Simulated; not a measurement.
**How a calculation on a (100) slab of ZnO (cut from a parent of space group no. 186; 12 atoms in the cell) responds to its settings**

```
CELL_PARAMETERS angstrom
      3.27985     0.00000     0.00000
      0.00000     5.25464     0.00000
      0.00000     0.00000    23.50400
ATOMIC_POSITIONS crystal
  Zn 0.41667 0.50000 0.42018
  Zn 0.41667 0.00000 0.34037
  Zn 0.91667 0.50000 0.53991
  Zn 0.91667 0.00000 0.46009
  Zn 0.41667 0.50000 0.65963
  Zn 0.41667 0.00000 0.57982
  O  0.41667 0.37901 0.34037
  O  0.41667 0.87901 0.42018
  O  0.91667 0.37901 0.46009
  O  0.91667 0.87901 0.53991
  O  0.41667 0.37901 0.57982
  O  0.41667 0.87901 0.65963
```

Base run A: PBE, self-consistent single point.

Its settings: kpoints.mp_grid.grid = 7 4 1; hamiltonian.xc = pbe; hamiltonian.pseudopotentials = {kind: paw} (the program's default PAW files); scf.occupations.method = cold; scf.occupations.width = 0.136 eV; efield.axis = 3; efield.dipole_correction = true.

The starting cell comes from a database of published, mostly measured structures (it also holds non-ambient and calculated ones), without a prior relaxation at this level. The slab is cut from that crystal, and its faces are unrelaxed. The cut is not the usual, stable termination of this face: it leaves each outermost Zn and O atom with two neighbours instead of three, so the missing gap here says nothing about the usual ZnO surface. Its lattice was rescaled in the plane by a random factor within 2.5 % of one. Spin polarisation is off, though cut faces can carry moments; the slab shows no gap. In the base run, forces exceed 1 eV/Å.

ΔF is the free energy per atom less that of run A. 

| run | scf.occupations.method, scf.occupations.width | ΔF (meV/atom) | largest force (eV/Å) | TS (meV/atom) |
|---|---|---|---|---|
| A | cold, 0.136 eV | 0.00 | 2.250 | 0.7 |
| B | gaussian, 0.05 eV | 0.03 | 2.273 | 0.5 |
| C | gaussian, 0.1 eV | -0.58 | 2.250 | 1.4 |
| D | fermi_dirac, 0.1 eV | -3.6 | 2.193 | 6.5 |
| E | fermi_dirac, 0.3 eV | -31.5 | 1.909 | 67.6 |
| F | methfessel_paxton, 0.05 eV | 0.30 | 2.284 | 0.1 |
| G | methfessel_paxton, 0.3 eV | -0.30 | 2.234 | 0.0 |
| H | cold, 0.05 eV | 0.36 | 2.279 | 0.1 |
| I | cold, 0.3 eV | 0.17 | 2.216 | -1.3 |

Run D against A: The free energy drops by 3.6 meV/atom and the largest force goes from 2.250 to 2.193 eV/Å.

Run B against A: The free energy is nearly the same (within 1 meV/atom) and the largest force goes from 2.250 to 2.273 eV/Å.

Keys are those of the program.
